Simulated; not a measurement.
Input and output of a self-consistent single point for Zr₂Zn₃Ga₃ (Pmmm, 8 atoms in the cell) (unnamed code)

Method: PBEsol, PAW files made with PBE (plane waves; the unnamed code).

The input file:

Unnamed-code input:
```yaml
crystal:
  lattice:
    - [3.916061, 0.000000, 0.000000]
    - [0.000000, 3.953620, 0.000000]
    - [0.000000, 0.000000, 8.006250]
  atoms:
    - { symbol: Zr, position_ang: [0.000000, 0.000000, 6.038874] }
    - { symbol: Zr, position_ang: [0.000000, 0.000000, 1.967376] }
    - { symbol: Zn, position_ang: [1.958031, 0.000000, 4.003125] }
    - { symbol: Zn, position_ang: [0.000000, 1.976810, 0.000000] }
    - { symbol: Zn, position_ang: [0.000000, 1.976810, 4.003125] }
    - { symbol: Ga, position_ang: [1.958031, 1.976810, 5.935193] }
    - { symbol: Ga, position_ang: [1.958031, 1.976810, 2.071057] }
    - { symbol: Ga, position_ang: [1.958031, 0.000000, 0.000000] }
basis:
  ecutwfc: 420.0
kpoints:
  mp_grid: { grid: [6, 6, 3] }
hamiltonian:
  xc: pbesol
  pseudopotentials: { paw: { folder: ./paw }, kind: paw }
scf:
  occupations: { method: gaussian, width: 0.2 }
output:
  forces: true
  eigenvalues: true
  stress: true
```

The program printed (abridged):

```
WARN dft: RAYON_NUM_THREADS=1 ignored (pool sized by the plan → 1); use --threads N
Pseudopotentials: kind: paw
Pseudopotential: Zr, paw, valence charge 12
Pseudopotential: Zn, paw, valence charge 12
Pseudopotential: Ga, paw, valence charge 13
Crystal: 8 atoms, lattice volume = 123.958 Å³
Basis set: ecut = 420 eV, 2435 PW (Γ), exchange–correlation on 54×54×108 points (8 copies of the dense FFT grid, shifted against one another)
Bands: 60, of which v1, the nominal top of the filled ones, is band 50 counted from 1 (49 counted from 0)
Symmetry: 8 space group operations
Space group: Pmmm (ITA 47), of the structure as read, at distance tolerance 5.0e-5 Å
k-points: 32 of 108
PAW frozen core: Zr, regenerated for the run's functional, and the local potential with it
PAW frozen core: Zn, regenerated for the run's functional, and the local potential with it
PAW frozen core: Ga, regenerated for the run's functional, and the local potential with it
Initial density: superposition of atomic densities (chi_scale 0.1, normalization cell, long waves kept (reshape's long-wave potential 0.05 eV rms))
Initial wavefunctions: pseudopotential atomic-orbital guess
Eigensolver: davidson
Functional: x = pbesol(κ = 0.804, μ = 0.12345679012345678), c = pbesol(β = 0.046)
SCF iter   1: F=—  HF=-29337.205053 eV  |F-HF|=—  |Δ(HF+E_count)|=         —  Δρ=9.16e-2  dr2=1.45e1  ethr=3.10e-3  ⟨swp⟩=6.3  Hψ=7622  notcnv=0
all-band conjugate gradients solve this SCF's bands
preconditioner: auto → Kerker (q_TF=auto, 2.628 Å⁻¹)
SCF iter   2: F=—  HF=-29334.676525 eV  |F-HF|=—  |Δ(HF+E_count)|=    2.53e0  Δρ=3.52e-2  dr2=3.40e0  ethr=3.10e-3  ⟨swp⟩=2.2  Hψ=3789  notcnv=0  defer=92
SCF iter   3: F=—  HF=-29333.969947 eV  |F-HF|=—  |Δ(HF+E_count)|=   7.07e-1  Δρ=2.05e-2  dr2=1.09e0  ethr=3.10e-3  ⟨swp⟩=3.0  Hψ=3761  notcnv=0  defer=87
SCF iter   4: F=—  HF=-29333.718298 eV  |F-HF|=—  |Δ(HF+E_count)|=   2.52e-1  Δρ=5.87e-3  dr2=3.66e-2  ethr=1.11e-3  ⟨swp⟩=2.0  Hψ=3119  notcnv=0  defer=87
SCF iter   5: F=—  HF=-29333.726477 eV  |F-HF|=—  |Δ(HF+E_count)|=   8.18e-3  Δρ=4.94e-3  dr2=1.61e-2  ethr=3.70e-5  ⟨swp⟩=2.0  Hψ=3552  notcnv=0  defer=85
SCF iter   6: F=—  HF=-29333.718848 eV  |F-HF|=—  |Δ(HF+E_count)|=   7.63e-3  Δρ=1.25e-3  dr2=1.82e-3  ethr=1.63e-5  ⟨swp⟩=2.0  Hψ=2909  notcnv=0  defer=85
SCF iter   7: F=—  HF=-29333.718494 eV  |F-HF|=—  |Δ(HF+E_count)|=   3.55e-4  Δρ=7.10e-4  dr2=3.86e-4  ethr=1.84e-6  ⟨swp⟩=2.0  Hψ=3154  notcnv=0  defer=85
SCF iter   8: F=—  HF=-29333.718471 eV  |F-HF|=—  |Δ(HF+E_count)|=   2.23e-5  Δρ=1.74e-4  dr2=3.39e-5  ethr=3.89e-7  ⟨swp⟩=2.6  Hψ=2967  notcnv=0  defer=85
SCF iter   9: F=—  HF=-29333.718474 eV  |F-HF|=—  |Δ(HF+E_count)|=   2.59e-6  Δρ=3.76e-5  dr2=1.37e-6  ethr=3.42e-8  ⟨swp⟩=2.1  Hψ=2768  notcnv=0  defer=85
SCF iter  10: F=—  HF=-29333.718473 eV  |F-HF|=—  |Δ(HF+E_count)|=   5.53e-7  Δρ=2.06e-5  dr2=2.86e-7  ethr=1.39e-9  ⟨swp⟩=2.0  Hψ=3155  notcnv=0  defer=85
SCF iter  11: F=-29333.718473 eV  HF=-29333.718473 eV  |F-HF|=1.30e-8  |Δ(HF+E_count)|=   1.75e-7  Δρ=5.09e-6  dr2=2.03e-8  ethr=1.01e-10  ⟨swp⟩=11.3  Hψ=8501  notcnv=0
SCF 1 converged in 11 iterations: F = -29333.718473 eV  dr2 = 2.03e-8
SCF converged after 11 iterations
Free energy (F): -29333.718473 eV
Harris-Foulkes:  -29333.718473 eV  (|F-HF|=1.30e-8)
Internal energy: -29333.658015 eV  (E = F + TS)
E sigma→0 (E₀):  -29333.688244 eV
Entropy (-TS):   -0.060458 eV (-7.557 meV/atom)
Fermi energy:    13.801055 eV
--- Per-component energies (eV) ---
  E_band       = 114.892377
  E_kinetic    = 1429.080678
  E_local      = -9479.809683  (includes V_loc(G=0)·N_el)
  E_nonlocal   = 2323.396470
  E_hartree    = 4596.254435
  E_xc         = -740.775150
  E_vxc        = -702.254570  (∫ρ·V_xc dr)
  E_paw        = -17242.186780  (= ΣΔE_a)
  E_vpaw       = -2648.023222  (= ΣTr[D̂ρ^β])
  E_aug_tail   = -0.001369  (compensation charges beyond the density's cutoff)
  E_ewald      = -10224.929063
  E_core_change = 5.312447  (= ΣΔE_core)
  E_smearing   = -0.060458  (= −TS)
  E_closure    = 0.000000  (closes the sum)
  Σ components = -29333.718473   (vs F -29333.718473, Δ=0.00e0)
--- Forces (eV/Å), atoms counted from 1 ---
  atom   1  Zr     0.00000000     0.00000000    -0.09552833
  atom   2  Zr    -0.00000000    -0.00000000     0.09552833
  atom   3  Zn     0.00000000     0.00000000     0.00000000
  atom   4  Zn     0.00000000     0.00000000     0.00000000
  atom   5  Zn     0.00000000     0.00000000     0.00000000
  atom   6  Ga     0.00000000    -0.00000000    -0.01838460
  atom   7  Ga    -0.00000000     0.00000000     0.01838460
  atom   8  Ga     0.00000000     0.00000000     0.00000000
  max |Σ_I F_I| component: 1.39e-17 eV/Å
--- Stress (GPa, compression-positive) ---
        5.097683       0.000000      -0.000000
        0.000000       4.537717       0.000000
       -0.000000       0.000000       4.741342
  P = ⅓ Tr σ = 4.7922 GPa (47.922 kbar)
  The stress holds the Pulay correction. Without it, at fixed plane waves, as pw.x and ABINIT print it: P = 4.7359 GPa
--- Band table (eV; the first three rows and the last of 32) ---
  k-point 0: bands = ["-34.4758", "-34.4721", "-12.7008", "-12.6288", "-12.6268", "-12.6260", "-12.6226", "-12.6076", "-0.9819", "-0.9564", "-0.8765", "-0.8695", "-0.8608", "-0.8261", "-0.8187", "-0.8157", "-0.8047", "-0.8021", "-0.7702", "-0.7686", [...]
  k-point 1: bands = ["-34.4749", "-34.4729", "-12.6792", "-12.6297", "-12.6284", "-12.6273", "-12.6253", "-12.6234", "-0.9828", "-0.9502", "-0.8727", "-0.8687", "-0.8615", "-0.8352", "-0.8276", "-0.8139", "-0.8075", "-0.8032", "-0.7680", "-0.7613", [...]
  k-point 2: bands = ["-34.4747", "-34.4711", "-12.6968", "-12.6527", "-12.6463", "-12.6284", "-12.6263", "-12.6065", "-0.9687", "-0.9351", "-0.8787", "-0.8649", "-0.8555", "-0.8186", "-0.8132", "-0.8108", "-0.8066", "-0.7944", "-0.7632", "-0.7582", [...]
  k-point 31: bands = ["-34.4665", "-34.4650", "-12.7229", "-12.7136", "-12.7065", "-12.6987", "-12.6498", "-12.6146", "-0.9063", "-0.9028", "-0.8896", "-0.8753", "-0.8293", "-0.8234", "-0.8227", "-0.8201", "-0.8160", "-0.8011", "-0.7552", [...]
```

The run converged in 11 iterations.

The starting cell comes from a database of computed structures (which also holds hypothetical and non-ambient phases and stackings), without a prior relaxation at this level. Its lattice was rescaled by a random factor within 2.5 % of one. With a pressure of about 5 GPa the cell is away from its equilibrium volume at this level. The unnamed code's pressure includes its estimate of the finite-basis (Pulay) stress.
